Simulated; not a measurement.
## Defect calculation: O interstitial in zinc-blende BP

These are PBE, PAW (plane waves to 420 eV) values and carry that method's errors. Cell: 64 sites, 2×2×2; final energies on a 2×2×2 shifted mesh. Site at the start: void with 4P nearest. Energies of charged states are corrected for periodic images (point charge plus alignment at distant sites). Dielectric constants: PBE linear response of the host. Host gap at this level: 1.25 eV. These values are not converged in cell size to better than tenths of an eV. The semilocal functional narrows the gap, so deep levels can fall outside it. Spin–orbit coupling is left out. Each state is the lowest found from its start.

Formation energies E_f are given with the Fermi level at the valence-band maximum. Chemical conditions: B-rich (Δμ(O) = -3.78 eV, bounded by B12P2 (R-3m), B6P (R-3m), B2O3 (P3_121); only phases computed here count, gases as isolated molecules at 0 K); P-rich (Δμ(O) = -3.37 eV, bounded by B2O3 (P3_121); only phases computed here count, gases as isolated molecules at 0 K). Reference phases: O: O2 molecule in a box.

The name describes the start; the neighbours show where the added atom ended.

| charge | moment (μB) | largest move off a lattice site (Å) | neighbours of the added atom at the end (Å) | image correction with alignment (eV) | E_f, B-rich (eV) | E_f, P-rich (eV) |
|---|---|---|---|---|---|---|
| +1* | quenched | 0.44 | B 1.39, P 1.56, B 2.37, P 2.46, P 2.48 | – | – | – |
| 0 | not spin-polarised | 0.44 | B 1.40, P 1.55, B 2.37, P 2.41, P 2.53 | 0.00 | 3.85 | 3.44 |
| −1 | 1.0 | 0.17 | P 1.83, P 1.83, P 1.87, B 2.18, B 2.18, B 2.20, P 2.46 | 0.10 | 8.74 | 8.33 |
| −2 | not spin-polarised | 0.09 | P 1.92, P 1.92, P 1.92, P 1.92 | 0.56 | 9.65 | 9.24 |

* At this level the carrier isn't localised at the defect: at charge +1 holes occupy the valence band. Such a state is shallow or no state of the defect, and this cell gives it no level.

Starting moments that weren't kept: charge +1 began with 1 μB and ended with 0.0.

At charges −1 and −2 the O atom stayed trapped in or near the starting void, while at charge 0 it moved in between a B and a P atom. The neutral structure with the extra electrons at the conduction-band edge would lie several eV lower, so the formation energies at −1 and −2 belong to metastable structures, not to the ground state of these charges.

Transition levels above the valence-band maximum: ε(0/−1) = 4.90 eV; ε(−1/−2) = 0.90 eV. On the lower envelope of the bound states, inside the gap: none. Both values rest on the trapped structures at −1 and −2 and aren't thermodynamic levels of the interstitial; the narrow PBE gap isn't what puts ε(0/−1) so high.

Flagged in the runs: a strain field that reaches the edge of the cell.
